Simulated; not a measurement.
BN: response to strain

Take BN in the wurtzite structure (space group P6_3mc, No. 186; a = 2.541 Å, c = 4.203 Å) as the base. Axes: x lies along a and z along c of the hexagonal cell.

Strains are applied to the cell and any free atomic positions relax; under biaxial strain the out-of-plane vector relaxes too.

Level of theory: PBEsol, without spin-orbit coupling.

```tsv
case	band gap	out-of-plane strain	electron mass
base	4.96 eV	–	0.30 mₑ along c, 0.50 mₑ across (at K)
biaxial strain −3.00 %, plane normal [001], relaxed out of plane	4.61 eV	+0.36 %	0.31 mₑ out of plane, 0.48 mₑ in plane (at K)
biaxial strain −2.40 %, plane normal [001], relaxed out of plane	?	+0.29 %	0.30 mₑ out of plane, 0.48 mₑ in plane (at K)
biaxial strain −1.80 %, plane normal [001], relaxed out of plane	4.77 eV	?	0.30 mₑ out of plane, 0.48 mₑ in plane (at K)
biaxial strain −1.20 %, plane normal [001], relaxed out of plane	4.84 eV	+0.14 %	0.30 mₑ out of plane, 0.49 mₑ in plane (at K)
biaxial strain −0.60 %, plane normal [001], relaxed out of plane	4.91 eV	+0.07 %	0.30 mₑ out of plane, 0.49 mₑ in plane (at K)
```

Problem. Some entries are withheld; estimate them.

Solution. 
- biaxial strain −2.40 %, plane normal [001], relaxed out of plane, band gap: 4.69 eV
- biaxial strain −1.80 %, plane normal [001], relaxed out of plane, out-of-plane strain: +0.21 %

Effective masses come from finite differences of ±0.01 Å⁻¹. No phonon test of stability was made.
